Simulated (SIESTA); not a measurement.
SIESTA run on LiI (I4mm, 2 atoms in the cell): self-consistent single point.

Method of the run: GGA PBE, numerical atomic orbitals TZP, PseudoDojo PBE stringent norm-conserving potentials (rewritten from UPF to PSML) (SIESTA).

The change in words: lattice scaled by 0.98; pseudopotentials: PseudoDojo PBE standard → PseudoDojo PBE stringent; MeshCutoff: 300 Ry → 255 Ry. Reference geometry:
```
CELL_PARAMETERS angstrom
      0.00000     3.02505     3.02505
      3.02505     0.00000     3.02505
      3.02505     3.02505     0.00000
ATOMIC_POSITIONS crystal
  Li 0.00826 0.00826 0.99174
  I  0.50000 0.50000 0.50000
```

Reference input (self-consistent single point, DFT, GGA PBE, numerical atomic orbitals TZP, PseudoDojo PBE standard norm-conserving potentials (rewritten from UPF to PSML)): XC.functional = GGA; XC.authors = PBE; potentials = PseudoDojo PBE standard; PAO.BasisSize = TZP; PAO.EnergyShift = 0.01 Ry; MeshCutoff = 300 Ry; kgrid.MonkhorstPack = 6 6 6; OccupationFunction = FD; ElectronicTemperature = 50 meV; PAO.Polarization.NonPerturbative = true; MaxSCFIterations = 150; SCF.Mixer.Method = Pulay. This run's input differs from it in these lines:

```diff
@@ -1,2 +1,2 @@
-# files in the folder: Li.psml I.psml (PseudoDojo PBE standard)
+# files in the folder: Li.psml I.psml (PseudoDojo PBE stringent)
 SystemName  LiI
@@ -10,7 +10,7 @@
 %endblock ChemicalSpeciesLabel
-LatticeConstant              4.278067 Ang
+LatticeConstant              4.192505 Ang
 %block LatticeVectors
-     0.000000000    0.707106738    0.707106738
-     0.707106738    0.000000000    0.707106738
-     0.707106738    0.707106738    0.000000000
+     0.000000000    0.707106849    0.707106849
+     0.707106849    0.000000000    0.707106849
+     0.707106849    0.707106849    0.000000000
 %endblock LatticeVectors
@@ -18,4 +18,4 @@
 %block AtomicCoordinatesAndAtomicSpecies
-    -0.000000000   -0.000000000    0.049998026  1
-     3.025050000    3.025050000    3.025050000  2
+    -0.000000000   -0.000000000    0.048998066  1
+     2.964549000    2.964549000    2.964549000  2
 %endblock AtomicCoordinatesAndAtomicSpecies
@@ -27,3 +27,3 @@
 PAO.Polarization.NonPerturbative true
-MeshCutoff                   300 Ry
+MeshCutoff                   255 Ry
 %block kgrid.MonkhorstPack
```

Output, abridged:

```
        iscf     Eharris(eV)        E_KS(eV)     FreeEng(eV)     dDmax    Ef(eV) dHmax(eV)
   scf:    1    -8674.811017    -8686.475519    -8686.475541  3.862617 -0.247058 43.279614
   scf:    2    -8713.884959    -8701.509843    -8701.509843  1.551600 -1.219013 21.847528
   scf:    3    -8708.576765    -8706.074385    -8706.074385  0.860904 -3.580735  1.532290
   scf:    4    -8706.080598    -8706.085846    -8706.085846  0.093907 -2.091950  0.935049
   scf:    5    -8706.108568    -8706.100498    -8706.100498  0.063833 -1.769558  0.034130
   scf:    6    -8706.100511    -8706.100508    -8706.100508  0.003507 -1.756678  0.013855
   scf:    7    -8706.100511    -8706.100510    -8706.100510  0.001065 -1.762133  0.003193
   scf:    8    -8706.100510    -8706.100510    -8706.100510  0.000495 -1.763672  0.000757
   scf:    9    -8706.100510    -8706.100510    -8706.100510  0.000098 -1.763561  0.000326
   scf:   10    -8706.100510    -8706.100510    -8706.100510  0.000007 -1.763647  0.000118
SCF Convergence by DM+H criterion
max |DM_out - DM_in|         :     0.0000072709
max |H_out - H_in|      (eV) :     0.0001179476
SCF cycle converged after 10 iterations

Using DM_out to compute the final energy and forces

siesta: E_KS(eV) =            -8706.1005

siesta: E_KS - E_eggbox =     -8706.1005

siesta: Atomic forces (eV/Ang):
     1    0.000009    0.000009   -0.010945
     2   -0.000010   -0.000010    0.011994
   Tot   -0.000001   -0.000001    0.001048
   Max    0.011994
   Res    0.006629    sqrt( Sum f_i^2 / 3N )
   Max    0.011994    constrained

Stress tensor Voigt[x,y,z,yz,xz,xy] (kbar):       27.27       27.27       26.17       -0.88       -0.88       -0.88
(Free)E + p*V (eV/cell)    -8706.9756
Target enthalpy (eV/cell)    -8706.1005

siesta: Program's energy decomposition (eV):
siesta: FreeEng =     -8706.100510

   [... lines left out ...]
siesta:     0.017023   -0.000548   -0.000548
siesta:    -0.000548    0.017023   -0.000548
siesta:    -0.000548   -0.000548    0.016333

siesta: Cell volume =         52.108179 Ang**3

siesta: Pressure (static):
siesta:                Solid            Molecule  Units
siesta:          -0.00018290         -0.00018522  Ry/Bohr**3
siesta:          -0.01679280         -0.01700635  eV/Ang**3
siesta:         -26.90502802        -27.24718250  kBar
```

The run converged in 10 iterations. Against the reference run the pressure goes from -0.37 to -2.69 GPa, the largest force goes from 0.027 to 0.012 eV/Å and the gap on the mesh hardly changes (4.483 to 4.481 eV). The fall in pressure is not LiI's response to compression, which by itself raises the pressure. It comes from the other changes: the stringent iodine potential puts 18 semicore electrons into the valence, and the basis and the coarser real-space mesh were not converged for them. The pressure and the small forces of the two runs therefore don't show the effect of the lattice alone.

The starting cell has typed, rounded lattice constants, without a prior relaxation at this level. Its lattice was rescaled by up to half a per cent. One atom was moved a little off its site on purpose. For this run, on top of that: lattice scaled by 0.98. Spin-orbit coupling is off. Values carry the incompleteness of an atom-centred basis.
